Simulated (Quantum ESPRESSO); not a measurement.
Quantum ESPRESSO run on CsCl (Pm-3m, 2 atoms in the cell): self-consistent single point.

Computed with PBE, spin-orbit coupling, PseudoDojo fully relativistic norm-conserving (PBE) pseudopotentials (plane waves; Quantum ESPRESSO).

```yaml
crystal:
  lattice:
    - [4.11594, 0.00000, 0.00000]
    - [0.00000, 4.11594, 0.00000]
    - [0.00000, 0.00000, 4.11594]
  atoms:
    - { symbol: Cs, position: [0.00000, 0.00000, 0.00000] }
    - { symbol: Cl, position: [0.50000, 0.50000, 0.50000] }
```

Reference input (self-consistent single point, DFT, PBE, plane waves, PseudoDojo standard norm-conserving (PBE) pseudopotentials): ecutwfc = 60 Ry; occupations = smearing; smearing = fermi-dirac; degauss = 0.000734986 Ry; potentials = {Cs: Cs.upf, Cl: Cl.upf}; K_POINTS = automatic 4 4 4 0 0 0; conv_thr = 1e-10 Ry; mixing_beta = 0.3. This run's input differs from it in these lines:

```diff
@@ -17,2 +17,4 @@
   degauss = 0.000734986
+  noncolin = .true.
+  lspinorb = .true.
 /
```

Its files differ too (potentials: PseudoDojo fully relativistic norm-conserving (PBE)).

Log, with long lists cut:

```
     Self-consistent Calculation

     iteration #  1     ecut=    60.00 Ry     beta= 0.30

---- Real-time Memory Report at c_bands before calling an iterative solver
            95 MiB given to the printing process from OS
            73 MiB allocation reported by mallinfo(arena+hblkhd)
------------------

     Threshold (ethr) on eigenvalues was too large:
     Diagonalizing with lowered threshold

---- Real-time Memory Report at c_bands before calling an iterative solver
           110 MiB given to the printing process from OS
            78 MiB allocation reported by mallinfo(arena+hblkhd)
------------------

   [... lines left out ...]

---- Real-time Memory Report at c_bands before calling an iterative solver
           152 MiB given to the printing process from OS
           137 MiB allocation reported by mallinfo(arena+hblkhd)
------------------

     total energy              =     -79.86315977 Ry
     estimated scf accuracy    <          1.6E-10 Ry

     iteration # 11     ecut=    60.00 Ry     beta= 0.30

---- Real-time Memory Report at c_bands before calling an iterative solver
           152 MiB given to the printing process from OS
           137 MiB allocation reported by mallinfo(arena+hblkhd)
------------------
     End of self-consistent calculation

     the Fermi energy is     5.8389 ev

!    total energy              =     -79.86315977 Ry
     estimated scf accuracy    <          1.4E-12 Ry
     smearing contrib. (-TS)   =       0.00000000 Ry
     internal energy E=F+TS    =     -79.86315977 Ry

     convergence has been achieved in  11 iterations

     Forces acting on atoms (cartesian axes, Ry/au):

     atom    1 type  1   force =     0.00000000    0.00000000    0.00000000
     atom    2 type  2   force =     0.00000000    0.00000000    0.00000000

     Total force =     0.000000     Total SCF correction =     0.000000

          total   stress  (Ry/bohr**3)                   (kbar)     P=       10.75
   0.00007310   0.00000000   0.00000000           10.75        0.00        0.00
   0.00000000   0.00007310   0.00000000            0.00       10.75        0.00
   0.00000000   0.00000000   0.00007310            0.00        0.00       10.75

   JOB DONE.
```

The run converged in 11 iterations. Against the reference run the pressure hardly changes (1.07 to 1.08 GPa) and the gap on the mesh goes from 5.294 to 5.229 eV.

The starting cell comes from a database of computed structures (which also holds hypothetical and non-ambient phases and stackings), without a prior relaxation at this level. Its lattice was rescaled by a random factor within 2.5 % of one.
